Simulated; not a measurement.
Input and output of a relaxation of the atoms for a (101) slab of Al3Sc (cut from a parent of space group no. 221; 12 atoms in the cell).

Method: PBE, PAW files (plane waves).

The change in words: atoms moved at random; relax: default → atoms; relax.f_tol: default → 0.1 eV/Å. Reference geometry:
```
Al3Sc
1.0
    4.10000     0.00000     0.00000
    0.00000     5.79828     0.00000
    0.00000     0.00000    23.24790
Sc Al
3 9
Cartesian
 -0.01613   2.63282   9.44014
  0.01802   5.55270  12.31202
  0.01873   2.63846  15.25209
  2.06394   1.20382   8.00616
  0.02437   5.60943   9.44248
  2.05804   4.11741   8.01627
  2.07531   4.10735  10.84821
 -0.01208   2.67932  12.36421
  2.01570   1.25896  10.90917
  2.04318   1.22593  13.78368
 -0.05435   5.55261  15.24839
  2.06526   4.14707  13.86465
```

Reference input (self-consistent single point, DFT, PBE, plane waves, PAW files): kpoints.mp_grid.grid = 7 5 1; hamiltonian.xc = pbe; hamiltonian.pseudopotentials = {kind: paw} (the program's default PAW files); scf.occupations.method = gaussian; scf.occupations.width = 0.1 eV. This run's input differs from it in these lines:

Input:
```diff
@@ -6,14 +6,14 @@
   atoms:
-    - { symbol: Sc, position: [-0.00393400, 0.45406900, 0.40606400] }
-    - { symbol: Sc, position: [0.00439600, 0.95764700, 0.52959700] }
-    - { symbol: Sc, position: [0.00456800, 0.45504200, 0.65606300] }
-    - { symbol: Al, position: [0.50340100, 0.20761700, 0.34438200] }
-    - { symbol: Al, position: [0.00594300, 0.96743100, 0.40616500] }
-    - { symbol: Al, position: [0.50196100, 0.71010900, 0.34481700] }
-    - { symbol: Al, position: [0.50617200, 0.70837400, 0.46663200] }
-    - { symbol: Al, position: [-0.00294600, 0.46208900, 0.53184200] }
-    - { symbol: Al, position: [0.49163400, 0.21712700, 0.46925400] }
-    - { symbol: Al, position: [0.49833700, 0.21143000, 0.59290000] }
-    - { symbol: Al, position: [-0.01325500, 0.95763200, 0.65590400] }
-    - { symbol: Al, position: [0.50372200, 0.71522400, 0.59638300] }
+    - { symbol: Sc, position: [-0.01472800, 0.45613600, 0.40267300] }
+    - { symbol: Sc, position: [0.00392400, 0.95563700, 0.52561700] }
+    - { symbol: Sc, position: [0.02557900, 0.45978100, 0.65405300] }
+    - { symbol: Al, position: [0.49970900, 0.22179400, 0.34762800] }
+    - { symbol: Al, position: [0.01701700, 0.95978700, 0.40713300] }
+    - { symbol: Al, position: [0.48616800, 0.70905600, 0.34344500] }
+    - { symbol: Al, position: [0.50715000, 0.71127600, 0.46581100] }
+    - { symbol: Al, position: [-0.00384600, 0.45839000, 0.53392800] }
+    - { symbol: Al, position: [0.49131200, 0.21015100, 0.47014000] }
+    - { symbol: Al, position: [0.50612600, 0.22602500, 0.59306400] }
+    - { symbol: Al, position: [-0.02487600, 0.94734200, 0.65825600] }
+    - { symbol: Al, position: [0.50646300, 0.70841600, 0.59825400] }
 kpoints:
@@ -30,2 +30,4 @@
     width: 0.1 eV
+relax:
+  f_tol: 0.1
 output:
```

Log, with long lists cut:

```
   [... SCF lines of the steps left out ...]
relax step   1: F+E_penalty+E_count = -11245.51377243 eV  Δ(F+E_penalty+E_count) = +0.000e0 eV  max|allowed force component| = 1.352e0 eV/Å  Δτ_max = 0.0000 Å  (7 SCF iters, dr2 threshold 1.00e-4 eV, accepted)
relax step   2: F+E_penalty+E_count = -11245.95215527 eV  Δ(F+E_penalty+E_count) = -4.384e-1 eV  max|allowed force component| = 7.072e-1 eV/Å  Δτ_max = 0.1948 Å  (6 SCF iters, dr2 threshold 1.00e-4 eV, accepted)
relax step   3: F+E_penalty+E_count = -11246.03991831 eV  Δ(F+E_penalty+E_count) = -8.776e-2 eV  max|allowed force component| = 1.731e-1 eV/Å  Δτ_max = 0.1023 Å  (5 SCF iters, dr2 threshold 3.13e-5 eV, accepted)
relax step   4: F+E_penalty+E_count = -11246.04584266 eV  Δ(F+E_penalty+E_count) = -5.924e-3 eV  max|allowed force component| = 2.713e-2 eV/Å  Δτ_max = 0.0276 Å  (6 SCF iters, accepted)
Free energy (F): -11246.045843 eV
Internal energy: -11246.007566 eV  (E = F + TS)
E sigma→0 (E₀):  -11246.026704 eV
Entropy (-TS):   -0.038277 eV (-3.190 meV/atom)
Fermi energy:    1.062056 eV
--- Forces (eV/Å), atoms counted from 1 ---
  atom   1  Sc     0.00055897    -0.00057580     0.00813411
  atom   2  Sc    -0.00020157     0.00030085    -0.02712070
  atom   3  Sc    -0.00095920    -0.00016957     0.01249874
  atom   4  Al     0.00028277     0.01457471     0.00575241
  atom   5  Al    -0.00105852     0.00097860    -0.00813118
  atom   6  Al     0.00015886    -0.01495646     0.00776089
  atom   7  Al    -0.00004753    -0.00258320    -0.00536411
  atom   8  Al    -0.00023117    -0.00012452     0.00264104
  atom   9  Al    -0.00003032     0.00236877    -0.00262878
  atom  10  Al    -0.00009132     0.00533858     0.00594253
   [... lines left out ...]
    - { symbol: Al, position: [0.5000223036165218, 0.20881160113718356, 0.46872352726276506] }
    - { symbol: Al, position: [0.4999842841008904, 0.20624929018734178, 0.596850644451348] }
    - { symbol: Al, position: [-0.00025372843150003296, 0.9603391495844538, 0.6569741700586775] }
    - { symbol: Al, position: [0.4999865148229394, 0.7144244035704136, 0.5969035203205996] }
```

The run converged. 

Summary of the result:
Free energy E − TS (on the zero of these files): -11246.0458 eV
Fermi level (on the code's own zero): 1.06 eV
Pressure averaged over the cell with its vacuum: -0.55 GPa
Largest force (vector length): 0.027 eV/Å
Relaxation steps: 4

The starting cell has typed, rounded lattice constants, without a prior relaxation at this level. The slab is cut from that crystal, and its faces start unrelaxed. Its atoms were displaced at random. For this run, on top of that: atoms moved at random. The two faces of this cut differ, and no dipole correction was used.

Cost on one core of a shared machine: roughly 70 s.
